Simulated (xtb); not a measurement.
xtb 6.7.1, GFN2-xTB: Ba(Cl)(hfac)(OH2)2, 22 atoms. The geometry is a generated start, not checked to be a minimum at this level.

```yaml
method: GFN2-xTB
"--acc": 1 (default)
"--etemp (K)": 300 (default)
detailed input (--input): "none: ANC optimiser, Lindh (1995) Hessian, microcycle=20, maxdispl=1.0, hlow=0.01 (default)"
basis_functions: 85
valence_electrons: 100
```

```xyz
22

Ba    -0.8999     1.1374     0.7416
Cl    -0.0105     3.3062     2.1751
F      0.3789    -2.5405     2.3462
C      1.1552    -2.5058     1.2444
F      0.8926    -3.6186     0.5520
F      2.4225    -2.5811     1.6555
C      0.8640    -1.1987     0.4836
C      0.6903    -1.2811    -0.8944
C      0.3139    -0.1499    -1.6127
C      0.0206    -0.3872    -3.1041
F     -0.2436     0.7632    -3.7286
F      1.0138    -0.9915    -3.7611
F     -1.0721    -1.1631    -3.2402
O      0.1131     0.9947    -1.1969
O      0.7646    -0.1999     1.2033
H      0.8293    -2.2183    -1.4060
O     -1.6622     3.2615    -0.4744
H     -1.2876     3.2932    -1.3620
H     -1.2306     3.9702     0.0257
O     -1.2936     0.6839     3.1746
H     -0.8483     1.4782     3.5132
H     -0.9105    -0.0529     3.6649
```

The structure is relaxed from this start with --opt LEVEL for the levels crude, sloppy, loose, lax, normal, tight, vtight, extreme, once each. Up to the end of the extreme run atoms move by at most 1.8 Å along an axis.

Task: Which level is enough to come within 1 meV of the tightest end point?

Result: vtight: 152 cycles against 152, ending 0.000 meV above.

```tsv
level	cycles	energy above the extreme run (meV)	gradient norm (eV/Å)
crude	1	110	0.13
sloppy	1	110	0.13
loose	1	110	0.13
lax	1	110	0.13
normal	44	57	0.024
tight	98	25	0.038
vtight	152	under 0.01	0.0023
extreme	152	—	0.0023
```
